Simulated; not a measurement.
Here is the system:

End structure of the (0001) surface of TiB2 in its 1x1 cell (cut with top plane Ti, bottom plane 2 B), outermost plane spacing 1.61 Å in the ideal cut:

```
CELL_PARAMETERS angstrom
      3.03224     0.00000     0.00000
     -1.51612     2.62600     0.00000
      0.00000     0.00000    27.50000
ATOMIC_POSITIONS crystal
  B  0.33333 0.66667 0.29721
  B  0.66667 0.33333 0.29721
  Ti 0.00000 0.00000 0.35182
  B  0.33333 0.66667 0.41184
  B  0.66667 0.33333 0.41184
  Ti 0.00000 0.00000 0.47048
  B  0.33333 0.66667 0.52916
  B  0.66667 0.33333 0.52916
  Ti 0.00000 0.00000 0.58774
  B  0.33333 0.66667 0.64684
  B  0.66667 0.33333 0.64684
  Ti 0.00000 0.00000 0.70264
```

Set-up: 12 atoms, B8Ti4, 11.3 Å thick at the start; mesh 14x14x1; 0.1 eV smearing; dipole correction on; all atoms relaxed; start symmetry kept, larger cells not searched; no spin, no spin-orbit, no U.

Question: Predict the surface energy (mean of two unlike faces) from PBE.

Answer: 260 meV/Å²

Question: What work function of the top face does PBE give?

Answer: 4.64 eV
